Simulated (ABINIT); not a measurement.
ABINIT run on zinc-blende AlN, a metastable phase (2 atoms in the cell, R3m since one atom is displaced): self-consistent single point

Computed with PBEsol, norm-conserving pseudopotentials (PseudoDojo nc-sr-04 PBEsol standard) (plane waves; ABINIT).

Input:

```
# AlN, PseudoDojo nc-sr-04 PBEsol standard
pp_dirpath "./"
pseudos "Al.upf, N.upf"
acell 3.1126133401 3.1126133401 3.1126133401 Angstrom
rprim
         0.0000000000    0.7071067812    0.7071067812
         0.7071067812   -0.0000000000    0.7071067812
         0.7071067812    0.7071067812   -0.0000000000
natom 2
ntypat 2
znucl 13 7
typat 1 2
xred
         0.0065580000    0.0065580000    0.0065580000
         0.2500000000    0.2500000000    0.2500000000
ecut 42 Ha
ixc -116133
occopt 3
tsmear 0.05 eV
nband 9
kptopt 1
ngkpt 6 6 6
nshiftk 1
shiftk 0 0 0
nstep 60
tolvrs 1.0e-12
prtwf 0
prtden 0
enunit 1
```

The program printed (abridged):

```
 Symmetries : space group R3 m (#160); Bravais hR (rhombohedral)

 -outvars: echo values of preprocessed input variables --------
            acell      5.8819867704E+00  5.8819867704E+00  5.8819867704E+00 Bohr
             ecut      4.20000000E+01 Hartree
           enunit           1
              ixc     -116133
         kptrlatt        6    0    0      0    6    0      0    0    6
          kptrlen      3.52919206E+01
            natom           2
            nband           9
            ngfft          36      36      36
             nkpt          32
            nstep          60
             nsym           6
           ntypat           2
           occopt           3
            rprim      0.0000000000E+00  7.0710678120E-01  7.0710678120E-01
                       7.0710678120E-01 -0.0000000000E+00  7.0710678120E-01
                       7.0710678120E-01  7.0710678120E-01 -0.0000000000E+00
          spgroup         160
           tolvrs      1.00000000E-12
           tsmear      1.83746627E-03 Hartree
            typat      1  2
             xred      6.5580000000E-03  6.5580000000E-03  6.5580000000E-03
                       2.5000000000E-01  2.5000000000E-01  2.5000000000E-01
            znucl       13.00000    7.00000

== DATASET  1 ==================================================================

 Real(R)+Recip(G) space primitive vectors, cartesian coordinates (Bohr,Bohr^-1):
 R(1)=  0.0000000  4.1591927  4.1591927  G(1)= -0.1202156  0.1202156  0.1202156
 R(2)=  4.1591927  0.0000000  4.1591927  G(2)=  0.1202156 -0.1202156  0.1202156
 R(3)=  4.1591927  4.1591927  0.0000000  G(3)=  0.1202156  0.1202156 -0.1202156
 Unit cell volume ucvol=  1.4389879E+02 bohr^3
 Angles (23,13,12)=  6.00000000E+01  6.00000000E+01  6.00000000E+01 degrees

 getcut: wavevector=  0.0000  0.0000  0.0000  ngfft=  36  36  36
         ecut(hartree)=     42.000   => boxcut(ratio)=   2.09792

12 -116133 2 -1 1876                          pspcod,pspxc,lmax,lloc,mmax
     nproj     2     2     2

12 -116133 1 -1 1058                          pspcod,pspxc,lmax,lloc,mmax
     nproj     2     2     0

   4.76014333E+01                                ecore*ucvol(ha*bohr**3)

_setup2: Arith. and geom. avg. npw (full set) are    1873.060    1873.030

--- !BeginCycle
solver: {iscf: 7, nstep: 60, nline: 4, wfoptalg: 0, }
tolerances: {tolvrs: 1.00E-12, }
...

     iter   Etot(hartree)      deltaE(h)  residm     vres2
 ETOT  1  -12.599659312399    -1.260E+01 1.798E-01 7.164E+02
 ETOT  2  -12.638836764447    -3.918E-02 2.306E-03 5.762E+02
 ETOT  3  -12.762216454123    -1.234E-01 4.018E-03 1.315E+00
 ETOT  4  -12.762410255405    -1.938E-04 8.700E-04 1.082E-02
 ETOT  5  -12.762411155876    -9.005E-07 1.124E-04 7.999E-04
 ETOT  6  -12.762411258365    -1.025E-07 2.262E-04 2.902E-05
 ETOT  7  -12.762411265588    -7.222E-09 3.132E-05 5.190E-07
 ETOT  8  -12.762411265678    -8.986E-11 9.201E-05 3.308E-08
 ETOT  9  -12.762411265685    -7.116E-12 1.070E-05 2.220E-09
 ETOT 10  -12.762411265685    -6.235E-13 4.515E-05 1.305E-11
 ETOT 11  -12.762411265686    -2.203E-13 4.927E-06 3.575E-14

 At SCF step   11       vres2   =  3.57E-14 < tolvrs=  1.00E-12 =>converged.

 Cartesian components of stress tensor (hartree/bohr^3)
  sigma(1 1)=  1.02813746E-04  sigma(3 2)= -7.00818582E-05
  sigma(2 2)=  1.02813746E-04  sigma(3 1)= -7.00818582E-05
  sigma(3 3)=  1.02813746E-04  sigma(2 1)= -7.00818582E-05

 ----iterations are completed or convergence reached----

 reduced coordinates (array xred) for    2 atoms
       0.006558000000      0.006558000000      0.006558000000
       0.250000000000      0.250000000000      0.250000000000
 cartesian forces (eV/Angstrom) at end:
    1     -0.45299328403038    -0.45299328403038    -0.45299328403038
    2      0.45299328403038     0.45299328403038     0.45299328403038
 frms,max,avg= 4.5299328E-01 4.5299328E-01   1.335E-08  1.335E-08  1.335E-08 e/A
 length scales=  5.881986770355  5.881986770355  5.881986770355 bohr
              =  3.112613340100  3.112613340100  3.112613340100 angstroms
 Fermi (or HOMO) energy (eV) =   7.10796   Average Vxc (eV)= -10.80877
 Eigenvalues (   eV  ) for nkpt=  32  k points:
 kpt#   1, nband=  9, wtk=  0.00463, kpt=  0.0000  0.0000  0.0000 (reduced coord)
  -9.31956    5.35013    5.57378    5.57378    9.41091   17.73358   17.73358   17.77108
  22.94489
 prteigrs : prtvol=0 or 1, do not print more k-points.

--- !EnergyTerms
comment             : Components of total free energy in Hartree
kinetic             :  8.10671871046987E+00
hartree             :  2.80691171313591E+00
xc                  : -4.19092155109149E+00
Ewald energy        : -1.08138971658964E+01
psp_core            :  3.30798016840205E-01
local_psp           : -8.35640877375711E+00
non_local_psp       : -6.45612215386500E-01
internal            : -1.27624112656855E+01
'-kT*entropy'       :  6.27196461766380E-16
total_energy        : -1.27624112656855E+01
total_energy_eV     : -3.47282871929758E+02
band_energy         :  1.41918201495068E-01
...

-Cartesian components of stress tensor (GPa)         [Pressure= -3.0249E+00 GPa]
- sigma(1 1)=  3.02488435E+00  sigma(3 2)= -2.06187911E+00
- sigma(2 2)=  3.02488435E+00  sigma(3 1)= -2.06187911E+00
- sigma(3 3)=  3.02488435E+00  sigma(2 1)= -2.06187911E+00

 Calculation completed.
```

The run converged in 11 iterations.

The starting cell has typed, rounded lattice constants, without a prior relaxation at this level. Its lattice was rescaled by up to half a per cent. One atom was moved a little off its site on purpose. With a pressure of about -3 GPa the cell is away from its equilibrium volume at this level.
